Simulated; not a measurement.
Take HgTe in the zinc blende structure (space group F-43m, No. 216; a = 6.573 Å) as the base. Axes: x, y, z lie along the cube axes.

All numbers come from r2SCAN/PAW, without spin-orbit coupling.

Strains are applied to the cell and any free atomic positions relax.

One change was made to it. Results:

```json
[
 {"quantity": "pressure (mean of the normal stresses, compression positive)", "base": "0.0 GPa", "after": "-1.1 GPa"},
 {"quantity": "energy relative to the base (free energy F)", "base": "0 meV/atom", "after": "+4.9 meV/atom"},
 {"quantity": "band gap", "base": "zero", "after": "zero"}
]
```

Task: Which change produced these results?
(A) uniaxial strain ε_zz = +2.50 %
(B) uniaxial strain ε_zz = +0.50 %
(C) uniaxial strain ε_zz = +2.00 %
(D) uniaxial strain ε_zz = +3.00 %

Result: D, uniaxial strain ε_zz = +3.00 %. For comparison, the energy relative to the base in the other runs: uniaxial strain ε_zz = +2.50 % gives +3.4 meV/atom; uniaxial strain ε_zz = +2.00 % gives +2.2 meV/atom; uniaxial strain ε_zz = +0.50 % gives +0.1 meV/atom.

Spin-orbit coupling, missing from the scalar runs, can matter with Hg and Te. Stability against distortions was not tested. All final runs are without spin polarisation. The zero gap of unstrained HgTe is a property of the material, a semimetal with inverted bands.
